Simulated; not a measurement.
Starting structure for the (221) surface of rock-salt PbS in its 1x1 cell (cut with top plane Pb + S, bottom plane Pb + S), outermost plane spacing 1.00 Å in the ideal cut.

```xyz
24
Lattice="4.2486 0.0000 0.0000 0.0000 12.7459 0.0000 0.0000 0.0000 27.5000" Properties=species:S:1:pos:R:3 pbc="T T T"
Pb     2.1243     9.2054     8.2422
S      0.0000     2.8324     8.2422
Pb     0.0000     5.6649     9.2436
S      2.1243    12.0378     9.2436
Pb     2.1243     2.1243    10.2450
S      0.0000     8.4973    10.2450
Pb     0.0000    11.3297    11.2465
S      2.1243     4.9567    11.2465
Pb     2.1243     7.7892    12.2479
S      0.0000     1.4162    12.2479
Pb     0.0000     4.2486    13.2493
S      2.1243    10.6216    13.2493
Pb     2.1243     0.7081    14.2507
S      0.0000     7.0811    14.2507
Pb     0.0000     9.9135    15.2521
S      2.1243     3.5405    15.2521
Pb     2.1243     6.3730    16.2535
S      0.0000     0.0000    16.2535
Pb     0.0000     2.8324    17.2550
S      2.1243     9.2054    17.2550
Pb     2.1243    12.0378    18.2564
S      0.0000     5.6649    18.2564
Pb     0.0000     8.4973    19.2578
S      2.1243     2.1243    19.2578
```

All values below come from PBE (plane waves to 420 eV, PAW).

Slab: 24 atoms, Pb12S12, 11.0 Å thick at the start; k 6x2x1, smearing 0.025 eV, dipole-corrected; all atoms relaxed; start symmetry kept, larger cells not searched; no spin, no spin-orbit, no U.

### Question
Which atoms move most when this structure relaxes, how far, and what energy is gained?

### Answer
the energy falls by 3.46 eV. Moves over a fifth of the largest (Å, atoms counted from 1):

```
atom    Δx     Δy     Δz
----  ----  -----  -----
S6    0.00   0.19  -0.45
S20   0.00  -0.19   0.45
Pb1   0.00   0.44   0.09
Pb23  0.00  -0.44  -0.09
S8    0.00   0.19  -0.38
S18   0.00  -0.19   0.38
S12   0.00  -0.04   0.38
S14   0.00   0.04  -0.38
S4    0.00  -0.04   0.33
S22   0.00   0.04  -0.33
Pb3   0.00  -0.28  -0.18
Pb21  0.00   0.28   0.18
S10   0.00  -0.13   0.25
S16   0.00   0.13  -0.25
Pb5   0.00   0.00  -0.26
Pb19  0.00   0.00   0.26
S2    0.00  -0.03   0.12
S24   0.00   0.03  -0.12
Pb7   0.00   0.05   0.10
Pb9   0.00   0.03  -0.11
Pb15  0.00  -0.03   0.11
Pb17  0.00  -0.05  -0.10
```

Path of the relaxation:

```csv
step,E − E_final (eV)
1,3.458
3,0.334
4,0.064
6,0.019
8,0.010
10,0.003
11,0.001
13,0.000
```
